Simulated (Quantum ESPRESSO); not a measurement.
**Input and output of a self-consistent single point for BeO (P6_3mc, 8 atoms in the cell) (Quantum ESPRESSO)**

Method: PBE, PseudoDojo standard norm-conserving (PBE) pseudopotentials (plane waves; Quantum ESPRESSO).

This input was run:

```fortran
&control
 calculation = 'scf',
 prefix = 'BeO',
 outdir = './work',
 pseudo_dir = './',
 tprnfor = .true.,
 tstress = .true.,
/
&system
 ibrav = 4,
 celldm(1) = 5.184773840,
 celldm(3) = 3.27374360610,
 nat = 8,
 ntyp = 2,
 ecutwfc = 90,
 occupations = 'smearing',
 smearing = 'gauss',
 degauss = 0.019992,
/
&electrons
 conv_thr = 1.0d-9,
 mixing_beta = 0.5,
/
ATOMIC_SPECIES
Be     9.0122  Be.upf
O     15.9990  O.upf
ATOMIC_POSITIONS alat
Be    0.000000000    0.000000000    0.000000000
Be    0.000000000    0.000000000    1.636871803
Be    0.500000000    0.288675135    2.455896978
Be    0.000000000    0.577350269    0.819025175
O     0.000000000    0.000000000    2.658803607
O     0.000000000    0.000000000    1.021931804
O     0.500000000    0.288675135    1.844067036
O     0.000000000    0.577350269    0.207195233
K_POINTS automatic
7 7 2  0 0 0
```

Log, with long lists cut:

```
     G-vector sticks info
     --------------------
     sticks:   dense  smooth     PW     G-vecs:    dense   smooth      PW
     Sum         673     673    199                45547    45547    7213

     bravais-lattice index     =            4
     lattice parameter (alat)  =       5.1848  a.u.
     unit-cell volume          =     395.1525 (a.u.)^3
     number of atoms/cell      =            8
     number of atomic types    =            2
     number of electrons       =        40.00
     number of Kohn-Sham states=           24
     kinetic-energy cutoff     =      90.0000  Ry
     charge density cutoff     =     360.0000  Ry
     scf convergence threshold =      1.0E-09
     mixing beta               =       0.5000
     number of iterations used =            8  plain     mixing
     Exchange-correlation= PBE
                           (   1   4   3   4   0   0   0)

     crystal axes: (cart. coord. in units of alat)
               a(1) = (   1.000000   0.000000   0.000000 )
               a(2) = (  -0.500000   0.866025   0.000000 )
               a(3) = (   0.000000   0.000000   3.273744 )

     reciprocal axes: (cart. coord. in units 2 pi/alat)
               b(1) = (  1.000000  0.577350 -0.000000 )
               b(2) = (  0.000000  1.154701  0.000000 )
               b(3) = (  0.000000 -0.000000  0.305461 )

     ./Be.upf
     Pseudo is Norm-conserving, Zval =  4.0
     Using radial grid of 1358 points,  4 beta functions with:

     ./O.upf
     Pseudo is Norm-conserving + core correction, Zval =  6.0
     Using radial grid of  936 points,  5 beta functions with:

     atomic species   valence    mass     pseudopotential
     Be                4.00     9.01220     Be( 1.00)
     O                 6.00    15.99900     O ( 1.00)

     12 Sym. Ops. (no inversion) found ( 6 have fractional translation)

   Cartesian axes

     site n.     atom                  positions (alat units)
         1        Be     tau(   1) = (   0.0000000   0.0000000   0.0000000  )
         2        Be     tau(   2) = (   0.0000000   0.0000000   1.6368718  )
         3        Be     tau(   3) = (   0.5000000   0.2886751   2.4558970  )
         4        Be     tau(   4) = (   0.0000000   0.5773503   0.8190252  )
         5        O      tau(   5) = (   0.0000000   0.0000000   2.6588036  )
         6        O      tau(   6) = (   0.0000000   0.0000000   1.0219318  )
         7        O      tau(   7) = (   0.5000000   0.2886751   1.8440670  )
         8        O      tau(   8) = (   0.0000000   0.5773503   0.2071952  )

     number of k points=    16  Gaussian smearing, width (Ry)=  0.0200
                       cart. coord. in units 2pi/alat
        k(    1) = (   0.0000000   0.0000000   0.0000000), wk =   0.0204082
        k(    2) = (   0.0000000   0.0000000  -0.1527303), wk =   0.0204082
        k(    3) = (   0.0000000   0.1649572   0.0000000), wk =   0.1224490
   [... 13 lines left out ...]

     Dense  grid:    45547 G-vectors     FFT dimensions: (  32,  32, 108)

     Initial potential from superposition of free atoms

     starting charge      39.9993, renormalised to      40.0000

     Self-consistent Calculation

     iteration #  1     ecut=    90.00 Ry     beta= 0.50
     Davidson diagonalization with overlap
     ethr =  1.00E-02,  avg # of iterations =  6.1

     total energy              =    -244.56309249 Ry
     estimated scf accuracy    <       1.14958195 Ry

     iteration #  2     ecut=    90.00 Ry     beta= 0.50
     Davidson diagonalization with overlap
     ethr =  2.87E-03,  avg # of iterations =  2.0

     total energy              =    -244.89763543 Ry
     estimated scf accuracy    <       0.12612562 Ry

     iteration #  3     ecut=    90.00 Ry     beta= 0.50
     Davidson diagonalization with overlap
     ethr =  3.15E-04,  avg # of iterations =  2.2

     total energy              =    -244.90720045 Ry
     estimated scf accuracy    <       0.01652007 Ry

   [... 6 blocks of this kind left out ...]

     iteration # 10     ecut=    90.00 Ry     beta= 0.50
     Davidson diagonalization with overlap
     ethr =  1.41E-10,  avg # of iterations =  3.0

     total energy              =    -244.91078528 Ry
     estimated scf accuracy    <          3.5E-09 Ry

     iteration # 11     ecut=    90.00 Ry     beta= 0.50
     Davidson diagonalization with overlap
     ethr =  8.76E-12,  avg # of iterations =  2.0

     End of self-consistent calculation

          k = 0.0000 0.0000 0.0000 (  5673 PWs)   bands (ev):

   -91.1608 -91.1608 -91.1380 -91.1380 -12.6288 -11.9656 -11.8906 -11.0334
    -0.2397   2.3293   2.3991   4.7430   4.7430   5.0991   5.0991   5.1957
     5.1957   5.5445   5.5916   5.5916  12.6110  14.6774  14.9678  16.8250

          k = 0.0000 0.0000-0.1527 (  5728 PWs)   bands (ev):

   -91.1608 -91.1608 -91.1380 -91.1380 -12.4386 -12.4386 -11.3229 -11.3229
     0.5068   0.5068   4.4807   4.4807   4.8560   4.8560   4.8560   4.8560
     5.4586   5.4586   5.4586   5.4586  13.3602  13.3602  16.1890  16.1890

   [... 14 blocks of this kind left out ...]

     the Fermi energy is     9.5163 ev

!    total energy              =    -244.91078528 Ry
     estimated scf accuracy    <          3.7E-10 Ry
     smearing contrib. (-TS)   =      -0.00000000 Ry
     internal energy E=F+TS    =    -244.91078528 Ry

     The total energy is F=E-TS. E is the sum of the following terms:
     one-electron contribution =     -89.68394693 Ry
     hartree contribution      =      49.11496225 Ry
     xc contribution           =     -53.50598721 Ry
     ewald contribution        =    -150.83581338 Ry

     convergence has been achieved in  11 iterations

     Forces acting on atoms (cartesian axes, Ry/au):

     atom    1 type  1   force =     0.00000000   -0.00000000    0.00608509
     atom    2 type  1   force =     0.00000000    0.00000000    0.00608509
     atom    3 type  1   force =    -0.00000000   -0.00000000   -0.00187005
     atom    4 type  1   force =    -0.00000000    0.00000000   -0.00187005
     atom    5 type  2   force =     0.00000000    0.00000000    0.00393463
     atom    6 type  2   force =     0.00000000    0.00000000    0.00393463
     atom    7 type  2   force =    -0.00000000   -0.00000000   -0.00814967
     atom    8 type  2   force =     0.00000000   -0.00000000   -0.00814967

     Total force =     0.015648     Total SCF correction =     0.000002

          total   stress  (Ry/bohr**3)                   (kbar)     P=      -87.51
  -0.00055788   0.00000000   0.00000000          -82.07        0.00        0.00
   0.00000000  -0.00055788  -0.00000000            0.00      -82.07       -0.00
   0.00000000  -0.00000000  -0.00066885            0.00       -0.00      -98.39

   JOB DONE.
```

The run converged in 11 iterations.

The starting cell was generated: these elements placed on a structure prototype, without a prior relaxation; it need not be a known phase or ordering of this composition. Its lattice was rescaled by a random factor within 2.5 % of one. With a pressure of about -9 GPa the cell is away from its equilibrium volume at this level.
